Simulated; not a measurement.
Structure of liquid or glassy (it is in mid-quench) carbon (C$_{48}$) (periodic cell): The frame is taken from the quench, at a set temperature of 2025 K (mean kinetic temperature of the ramp that ends there 2580 K), run with the CHGNet potential and a short-range wall. The volume is set by the preparation, not predicted. It is a model cell: composition and starting density were chosen by hand, and all elements were melted together. The stretch lasted under a few ps.

```
CELL_PARAMETERS angstrom
      7.36530     0.00000     0.00000
      0.00000     7.36530     0.00000
      0.00000     0.00000     7.36530
ATOMIC_POSITIONS crystal
  C  0.28979 0.86466 0.88203
  C  0.04225 0.41424 0.23783
  C  0.85564 0.26448 0.52950
  C  0.57655 0.95416 0.98066
  C  0.45453 0.12152 0.94435
  C  0.38314 0.41914 0.80809
  C  0.57801 0.43912 0.39312
  C  0.84397 0.57455 0.54763
  C  0.58261 0.77262 0.45151
  C  0.98414 0.90570 0.17050
  C  0.57499 0.63560 0.85253
  C  0.44753 0.57951 0.73854
  C  0.65016 0.96400 0.42188
  C  0.32251 0.66688 0.61685
  C  0.19267 0.76769 0.76183
  C  0.88713 0.10033 0.59621
  C  0.03390 0.03876 0.70932
  C  0.66241 0.58100 0.46324
  C  0.02843 0.84940 0.71864
  C  0.10756 0.73516 0.42410
  C  0.70786 0.55693 0.96416
  C  0.24075 0.44450 0.31835
  C  0.40306 0.33864 0.30457
  C  0.21494 0.33854 0.74617
  C  0.83582 0.65788 0.05606
  C  0.98419 0.23181 0.16165
  C  0.92549 0.42011 0.61364
  C  0.08057 0.05422 0.20045
  C  0.40994 0.15425 0.31487
  C  0.68449 0.28842 0.42864
  C  0.25196 0.03213 0.32843
  C  0.51460 0.29364 0.88542
  C  0.04659 0.75069 0.25011
  C  0.57669 0.11639 0.39505
  C  0.12920 0.39811 0.59877
  C  0.75325 0.02569 0.01393
  C  0.49105 0.80167 0.89753
  C  0.22482 0.56310 0.47524
  C  0.27671 0.05150 0.93150
  C  0.80769 0.21571 0.04380
  C  0.18133 0.14800 0.77351
  C  0.70434 0.35586 0.99093
  C  0.87764 0.78036 0.61720
  C  0.00096 0.59860 0.16407
  C  0.83021 0.86561 0.05467
  C  0.80678 0.94655 0.51368
  C  0.39386 0.78757 0.47022
  C  0.24045 0.88095 0.41902
```

All values below come from PBE-D3(BJ), scalar-relativistic without spin-orbit coupling (plane waves to 420 eV, PAW). Sampling: one k-point at (1/4, 1/4, 1/4); Fermi-Dirac width 0.1 eV; no spin polarisation.

Q: What static pressure (without the ions' kinetic part) does the frame have on this sampling and cutoff?

A: 10.93 GPa

Q: List the forces that the calculation returns.

A: 
```json
[
 {"atom": "C1", "Fx": "4.77", "Fy": "-2.16", "Fz": "0.51"},
 {"atom": "C2", "Fx": "3.19", "Fy": "-0.48", "Fz": "-3.10"},
 {"atom": "C3", "Fx": "-4.93", "Fy": "2.80", "Fz": "-0.39"},
 {"atom": "C4", "Fx": "-1.93", "Fy": "6.05", "Fz": "-2.70"},
 {"atom": "C5", "Fx": "0.52", "Fy": "-1.75", "Fz": "1.04"},
 {"atom": "C6", "Fx": "0.93", "Fy": "-4.44", "Fz": "-1.02"},
 {"atom": "C7", "Fx": "-1.78", "Fy": "-5.87", "Fz": "-2.08"},
 {"atom": "C8", "Fx": "-2.26", "Fy": "4.57", "Fz": "2.31"},
 {"atom": "C9", "Fx": "-3.10", "Fy": "0.75", "Fz": "-2.72"},
 {"atom": "C10", "Fx": "-0.56", "Fy": "-1.66", "Fz": "-0.94"},
 {"atom": "C11", "Fx": "1.04", "Fy": "4.64", "Fz": "2.06"},
 {"atom": "C12", "Fx": "-2.19", "Fy": "-5.42", "Fz": "-1.59"},
 {"atom": "C13", "Fx": "2.01", "Fy": "-9.98", "Fz": "1.21"},
 {"atom": "C14", "Fx": "0.59", "Fy": "0.13", "Fz": "0.87"},
 {"atom": "C15", "Fx": "0.12", "Fy": "-0.71", "Fz": "-0.80"},
 {"atom": "C16", "Fx": "2.41", "Fy": "-3.95", "Fz": "-0.20"},
 {"atom": "C17", "Fx": "-0.06", "Fy": "2.80", "Fz": "-0.33"},
 {"atom": "C18", "Fx": "1.54", "Fy": "7.15", "Fz": "1.17"},
 {"atom": "C19", "Fx": "-1.07", "Fy": "-0.84", "Fz": "-0.29"},
 {"atom": "C20", "Fx": "2.05", "Fy": "0.46", "Fz": "-1.28"},
 {"atom": "C21", "Fx": "1.40", "Fy": "-3.12", "Fz": "1.02"},
 {"atom": "C22", "Fx": "-1.04", "Fy": "-2.29", "Fz": "-0.45"},
 {"atom": "C23", "Fx": "-1.50", "Fy": "5.79", "Fz": "1.10"},
 {"atom": "C24", "Fx": "2.59", "Fy": "-3.02", "Fz": "0.74"},
 {"atom": "C25", "Fx": "0.19", "Fy": "1.48", "Fz": "-0.48"},
 {"atom": "C26", "Fx": "0.14", "Fy": "1.13", "Fz": "-0.32"},
 {"atom": "C27", "Fx": "2.21", "Fy": "0.38", "Fz": "-3.45"},
 {"atom": "C28", "Fx": "1.01", "Fy": "7.17", "Fz": "2.10"},
 {"atom": "C29", "Fx": "-1.70", "Fy": "-1.63", "Fz": "0.79"},
 {"atom": "C30", "Fx": "0.06", "Fy": "-5.07", "Fz": "0.85"},
 {"atom": "C31", "Fx": "-2.32", "Fy": "5.26", "Fz": "-5.13"},
 {"atom": "C32", "Fx": "1.44", "Fy": "-0.24", "Fz": "3.92"},
 {"atom": "C33", "Fx": "0.48", "Fy": "-1.64", "Fz": "1.45"},
 {"atom": "C34", "Fx": "-0.28", "Fy": "6.44", "Fz": "-1.65"},
 {"atom": "C35", "Fx": "-2.94", "Fy": "5.27", "Fz": "-1.38"},
 {"atom": "C36", "Fx": "-3.46", "Fy": "-1.31", "Fz": "-1.50"},
 {"atom": "C37", "Fx": "0.91", "Fy": "4.69", "Fz": "2.81"},
 {"atom": "C38", "Fx": "-4.99", "Fy": "-0.41", "Fz": "2.50"},
 {"atom": "C39", "Fx": "-0.95", "Fy": "1.87", "Fz": "-4.99"},
 {"atom": "C40", "Fx": "3.94", "Fy": "-2.18", "Fz": "2.88"},
 {"atom": "C41", "Fx": "-1.53", "Fy": "-1.26", "Fz": "4.93"},
 {"atom": "C42", "Fx": "-5.19", "Fy": "1.50", "Fz": "-5.04"},
 {"atom": "C43", "Fx": "0.81", "Fy": "-1.12", "Fz": "-3.53"},
 {"atom": "C44", "Fx": "-5.57", "Fy": "-4.51", "Fz": "-2.01"},
 {"atom": "C45", "Fx": "7.05", "Fy": "-1.75", "Fz": "3.06"},
 {"atom": "C46", "Fx": "3.33", "Fy": "-1.06", "Fz": "4.47"},
 {"atom": "C47", "Fx": "2.64", "Fy": "-0.84", "Fz": "4.28"},
 {"atom": "C48", "Fx": "1.99", "Fy": "-1.63", "Fz": "1.31"}
]
```
(forces in eV/Å)
